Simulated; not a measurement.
Consider the surface energy of the Al(111) slab, the mean of its two faces. Reaction: 4 Al (fcc) → cell A.

A: a slab of Al (fcc, Fm-3m) cut along (111), 4 atoms, hexagonal cell of 2.86 Å (7.1 Å²), symmetry P-3m1 within 0.02 Å, 7.0 Å thick under 16 Å of vacuum, in-plane vectors held at the crystal's; planes from bottom to top: Al × 4; all atoms within 0.5 Å of the crystal's sites, in a cell too small to show a reconstruction; spin state with PBE: run without spin.

The program with PAW potentials; structures come from PBE relaxations, nuclei static, no net charge. The program runs with its PAW set soft_1. Other levels take these structures. The lattices are those relaxed with PBE, so at other levels the solids can be strained, which adds to the spread. A dispersion term (D3(BJ), or D4 for r2SCAN) was computed beside these levels and is taken off wherever the name lacks it. Space groups of crystals are read within 0.01 Å.

Measured surface energy, not of this face alone: 1.14 J/m² (liquid surface tension extrapolated to 0 K by a phenomenological method; average over faces; as tabulated in Patra and co-workers, 2017, arXiv:1702.08515). It is no value for one ideal face, so it sets the scale and ranks no level.

### Question
What do the levels (PBE, LDA, PBEsol, RPBE, r2SCAN) give beside the measured value?

### Answer
```
Method  computed (J/m²)  computed less measured
------  ---------------  ----------------------
PBE                0.85                   -0.29
LDA                1.01                   -0.13
PBEsol             1.00                   -0.14
RPBE               0.77                   -0.37
r2SCAN             0.96                   -0.18
```

The levels shown span 0.24 J/m², from RPBE (0.77) to LDA (1.01).
